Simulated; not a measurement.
Base system: Ti in the hcp (Mg type) structure (space group P6_3/mmc, No. 194; a = 2.9398 Å, c = 4.6540 Å; relaxed with 0.1 eV smearing). Axes: x lies along a and z along c of the hexagonal cell.

Method: Kohn–Sham DFT with the PBE functional, run with PAW and 420 eV plane waves, spin-orbit coupling left out.

One change was made to it. Results:

The pressure goes from zero to -2.4 GPa; the shortest interatomic distance increases by 0.041 bohr (5.443 bohr → 5.484 bohr); the space group stays P6_3/mmc (No. 194); the energy increases by 3.1 meV/atom.

What was done to the base?
A. isotropic strain +0.76 %
B. uniaxial strain ε_xx = +4.31 %
C. uniaxial strain ε_yy = −1.14 %

A, isotropic strain +0.76 %. For comparison, the energy relative to the base in the other runs: uniaxial strain ε_xx = +4.31 % gives +15 meV/atom; uniaxial strain ε_yy = −1.14 % gives +1.2 meV/atom.

No symmetry-breaking start was tried, so stability is untested. Run without spin polarisation: Ti.
